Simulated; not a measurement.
Some atoms of an NVE trajectory of WSi2 (C11b type), cell Si36W18, begun in the crystal structure, held near 2 GPa [in the run: it stayed crystalline; mean temperature 300 K (target 300 K); density 9.73 g/cm³]; time step 2.0 fs, velocity Verlet. These are PBE (plane waves, PAW) values and carry that method's errors. On the run's last frame a denser k-mesh moved the forces by 0.051 eV/Å rms, the static pressure by 0.10 GPa and the free energy by 3 meV/atom, which is about how far such values are converged.

```json
[
 {"atom": "W6", "mass (u)": "183.840", "x y z (Å)": "1.55325 1.63305 3.87322", "v (Å/fs)": "-0.000997 0.000565 0.000773", "F (eV/Å)": "0.6888 -0.7013 0.6311"},
 {"atom": "W18", "mass (u)": "183.840", "x y z (Å)": "1.57172 8.02038 3.78287", "v (Å/fs)": "0.000020 0.000729 0.000589", "F (eV/Å)": "0.7638 0.5154 1.7958"},
 {"atom": "Si21", "mass (u)": "28.085", "x y z (Å)": "3.20868 0.03528 5.13945", "v (Å/fs)": "-0.001071 -0.001814 -0.003784", "F (eV/Å)": "-0.3456 -0.6162 0.5639"},
 {"atom": "Si27", "mass (u)": "28.085", "x y z (Å)": "3.17989 3.20633 5.25455", "v (Å/fs)": "0.001081 0.001013 -0.003977", "F (eV/Å)": "-0.1607 0.2815 -0.9965"},
 {"atom": "Si37", "mass (u)": "28.085", "x y z (Å)": "8.02214 1.45537 1.28736", "v (Å/fs)": "0.000275 0.004213 0.001550", "F (eV/Å)": "0.1651 0.9949 -0.2471"},
 {"atom": "W54", "mass (u)": "183.840", "x y z (Å)": "8.09061 8.08421 3.92604", "v (Å/fs)": "0.000769 -0.002004 -0.002216", "F (eV/Å)": "-0.8638 -0.2039 -1.4508"}
]
```

Q: Give their positions one step later.

A: x' = x + vΔt + FΔt²/(2m), with 1 eV/(Å·u) = 0.0096485 Å/fs².
| atom | x' y' z' (Å) |
|---|---|
| W6 | 1.55133 1.63410 3.87483 |
| W18 | 1.57184 8.02190 3.78424 |
| Si21 | 3.20630 0.03123 5.13227 |
| Si27 | 3.18194 3.20855 5.24591 |
| Si37 | 8.02280 1.46448 1.29029 |
| W54 | 8.09206 8.08018 3.92145 |
